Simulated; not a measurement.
**CoSi: Si → P**

Consider CoSi (space group P2_13, No. 198; a = 4.3861 Å; non-magnetic).

The change: full substitution Si → P; the structure is relaxed again.

Level of theory: PBEsol (plane waves to 420 eV, PAW, no SOC), earlier PAW set. k-mesh 11×11×11 (Γ-centred); smearing 0.05 eV (Fermi–Dirac).

| quantity | base | changed | shift |
|---|---|---|---|
| volume per atom | 10.55 Å³ | 11.00 Å³ | +0.45 Å³ |
| density | 6.85 g/cm³ | 6.79 g/cm³ | -0.06 g/cm³ |
| lattice parameter a | 438.6 pm | 444.8 pm | +6.14 pm |
| space group | P2_13 (No. 198) | P2_13 (No. 198) | – |
| band gap | zero | zero | – |

Stability against distortions was not tested. As relaxed here, CoP is a hypothetical phase, not in the database extracts checked. Starting moments died away, wholly or in part, for Si → P and the base; another magnetic solution may exist. The final runs are not spin-polarised. CoSi is a known semimetal, so its zero gap is real. In CoP the bands overlap by only about 0.09 eV, which another functional could change.

The program is a code for electronic structure.
